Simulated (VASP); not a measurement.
## KI: band gap against strain

KI (rock salt, Fm-3m, 43.248 Å³/atom and stress up to 0.03 GPa in the relaxed cell, cube axes along x, y and z) under an equal strain ε along x and y, with z held. PBEsol in VASP (plane waves, PAW), 480 eV, 8×8×8 Γ-centred mesh, Gaussian smearing 0.05 eV; ions are relaxed, or left where forces stay under 0.02 eV/Å, within the symmetry of each cell. Gaps are the smallest on the run's k-mesh, which can miss an edge that lies off it, without spin-orbit coupling; in all rows the valence edge lies at Γ and the conduction edge at Γ.

Here s stands for strain and Eg for gap.

```csv
strain (%),gap (eV)
-3.00,?
-1.50,3.919
-1.00,3.898
-0.50,3.876
0.00,3.855
```

Fit Eg of the 4 rows that show it with a straight line. Means: s -0.75000, Eg 3.8870. About the means, the sum of products is -0.053500 and the sum of squares of s is 1.2500; the slope is their ratio. Least squares gives Eg = 3.8549 - 0.04280·s. Residuals (row less fit): -0.0001, 0.0003, -0.0003, 0.0001; standard error 0.0003 (degrees of freedom: 2). Over these rows the gap moves by -4.28 ± 0.03 eV per unit strain.

### Question
Estimate the missing Eg (s = -3.00); what did the run itself give?

### Answer
Eg = 3.8549 - 0.04280 × (-3.0) = 3.9833 eV. The calculation gives 3.984 eV, 0.0007 eV above the prediction (0.5 % of the range of Eg in the table). The row lies outside the fitted rows, so this is an extrapolation. The scatter of the fitted rows lies at the last printed digit.

Spin-orbit coupling is left out, which can shift this property for KI. Rows are the converged runs of the series near zero and its far end, less any whose ions stayed unrelaxed beside relaxed ones; series whose fitted rows scatter by over a few per cent of the range, as at a crossing or softening among them, aren't shown in this form. Most that stay on the fit to the last digits aren't either.
